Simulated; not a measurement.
# By hand: formation energy of the neutral Cu_i in P (black phosphorus, Cmce)

Subject: the formation energy of the neutral Cu_i in P (black phosphorus, Cmce). Reaction: 96 P (black phosphorus) + Cu (fcc) → cell A.

A: a supercell of 96 sites of P (black phosphorus, Cmce) with Cu off the lattice sites (4 P at 2.21–2.29 Å); an odd number of electrons; spin state with PBE: no moments.

Setting: static, neutral cells (PAW) whose structures rest at the PBE+D3(BJ) level. The program runs with its default PAW set. Other levels take these structures. The lattices are those relaxed with PBE+D3(BJ), so at other levels the solids can be strained. Larger cells are relaxed from a start prepared with the learned potential CHGNet, on a coarser mesh till forces fall under 0.03 eV/Å, which some starts already meet. A dispersion term (D3(BJ), or D4 for r2SCAN) was computed beside these levels and is taken off wherever the name lacks it. Mesh and cell size may move defect energies by 0.1 eV or more. Cell A has symmetry Pm within 0.02 Å and got no random move, so less symmetric positions, which may lie lower, weren't tried.

Total energies of the cells in eV, at zero smearing width. They compare only within one column; the weights balance every element.

| cell | atoms | weight | PBE |
|---|---|---|---|
| A: P:Cu_i | 97 | +1 | -79165.83993 |
| P (black phosphorus) | 96 | −1 | -72541.48869 |
| Cu (fcc) | 1 | −1 | -6625.15759 |

PBE: (-79165.83993) − (-72541.48869) − (-6625.15759) = 0.806 eV.

What follows from the PBE value: With the reservoirs of the reaction as written, and without entropy terms or charged states, the share of sites that hold the defect in equilibrium would be exp(−0.81 eV/k_BT) = 8.3×10^-5 at 1000 K. This is a formal figure: at ambient pressure black phosphorus doesn't last to that temperature, and copper metal and phosphorus react to copper phosphides, which hold the copper's chemical potential below that of the metal.
